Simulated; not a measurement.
CO on the 1x1 (110) surface of bcc Mo, one in a 1x1 cell, energies for each (7.1 Å²). Energies are against CO(g), without zero-point or thermal terms; each row is named by its start.

Level of theory: PBE (plane waves to 420 eV, PAW).

Model: 4-atom Mo slab (6 atoms with the CO), 6.5 Å thick at the start under the adsorbate (thin: gaps and levels are the slab's own), 12x12x1 mesh, Fermi-Dirac 0.1 eV, dipole correction, 2 atoms held, the rest relaxed; each run with such symmetry as its start has; no spin, no spin-orbit, no U, no dispersion correction.

A negative adsorption energy means that the adsorbate is more stable on the surface than in its reference. Starts that drift may end in the same place. Heights count from the host atoms within 0.3 Å of the top one.

| starting site | E_ads (eV) | height (Å) | nearest host atom (Å) | bonded to | Δ work function (eV) | lateral drift (Å) |
|---|---|---|---|---|---|---|
| top Mo | -1.28 | 2.05 | Mo 2.05 | Mo | 1.80 | 0.0 |
| hollow Mo-Mo-Mo | -1.42 | 1.77 | Mo 2.03 | Mo | 2.39 | 0.7 |
| bridge Mo-Mo (span 2.7 Å) | -1.28 | 1.74 | Mo 2.21 | 2 Mo | 2.29 | 0.0 |
| bridge Mo-Mo (span 3.2 Å) | -1.07 | 1.57 | Mo 2.23 | 2 Mo | 2.63 | 0.0 |
